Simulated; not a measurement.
**How far to go with shifted k-point meshes: N2 (R3, 8 atoms in the cell)**

```
CELL_PARAMETERS angstrom
      5.67825     0.00000     0.00000
      0.00000     5.67825     0.00000
      0.00000     0.00000     5.67825
ATOMIC_POSITIONS crystal
  N  0.94400 0.55600 0.44400
  N  0.44400 0.94400 0.55600
  N  0.94908 0.94908 0.94908
  N  0.05600 0.05600 0.05600
  N  0.55600 0.44400 0.94400
  N  0.55600 0.05600 0.44400
  N  0.44400 0.55600 0.05600
  N  0.05600 0.44400 0.55600
```

Level of theory: PBE (plane waves, PAW).

Base settings: basis.ecutwfc = 420 eV; kpoints.mp_grid.grid = 5 5 5; hamiltonian.xc = pbe; hamiltonian.pseudopotentials = {kind: paw} (the program's default PAW files); scf.occupations.method = fermi_dirac; scf.occupations.width = 0.02 eV.

In this ladder: kpoints.mp_grid.shift = 0.5 0.5 0.5.

Shifted meshes do not hold Γ, so a gap read on them misses any band edge there.

Only quantities that move along the ladder and can be compared are tabulated.

The count of work is k-points × plane waves × bands × iterations; it is no time. Core times come from one kind of shared machine, to one figure; runs under 30 s give none.

The starting cell has typed, rounded lattice constants, without a prior relaxation at this level. Its lattice was rescaled by up to half a per cent. One atom was moved a little off its site on purpose. In the base run, with a pressure of about 3 GPa the cell is away from its equilibrium volume at this level. In the base run, forces exceed 1 eV/Å. The program's pressure includes its estimate of the finite-basis (Pulay) stress.

Steps (kpoints.mp_grid.grid): 1 1 1; 2 2 2; 3 3 3; 4 4 4; 5 5 5; 6 6 6; 7 7 7; 8 8 8; 9 9 9; 10 10 10; 12 12 12; 13 13 13.

Q: What is the coarsest kpoints.mp_grid.grid that holds the pressure within 0.05 GPa of the last step, with all finer ones?

A: 2 2 2, at 0.0054 of the last step's count of work; the step before is off by 0.15 GPa.

Q: What is the coarsest kpoints.mp_grid.grid that holds the forces within 0.02 eV/Å of the last step, with all finer ones?

A: 2 2 2, at 0.0054 of the last step's count of work; the step before is off by 0.027 eV/Å.

Q: What is the coarsest kpoints.mp_grid.grid that holds the free energy within 5 meV/atom of the last step, with all finer ones?

A: 2 2 2, at 0.0054 of the last step's count of work; the step before is off by 7.3 meV/atom.

| kpoints.mp_grid.grid | free energy less the last step's (meV/atom) | pressure (GPa) | largest difference of a force vector from the last step's (eV/Å) | gap on the mesh (eV) | count of work / last | core time / last (rough) |
|---|---|---|---|---|---|---|
| 1 1 1 | -7.30 | 2.93 | 0.027 | 8.222 | 0.0027 | – |
| 2 2 2 | 0.05 | 3.06 | 0.000 | 7.778 | 0.0054 | – |
| 3 3 3 | 0.14 | 3.08 | 0.000 | 7.599 | 0.016 | – |
| 4 4 4 | 0.05 | 3.07 | 0.000 | 7.524 | 0.032 | – |
| 5 5 5 | 0.02 | 3.07 | 0.000 | 7.489 | 0.062 | – |
| 6 6 6 | 0.00 | 3.07 | 0.000 | 7.468 | 0.10 | – |
| 7 7 7 | 0.03 | 3.07 | 0.000 | 7.456 | 0.14 | – |
| 8 8 8 | 0.02 | 3.07 | 0.000 | 7.448 | 0.24 | – |
| 9 9 9 | 0.01 | 3.07 | 0.000 | 7.443 | 0.34 | 0.6 |
| 10 10 10 | 0.00 | 3.07 | 0.000 | 7.439 | 0.46 | 0.7 |
| 12 12 12 | 0.02 | 3.07 | 0.000 | 7.434 | 0.79 | 1 |
| 13 13 13 | 0.00 | 3.07 | 0.000 | 7.432 | 1.0 | 1 |

Keys are those of the program.
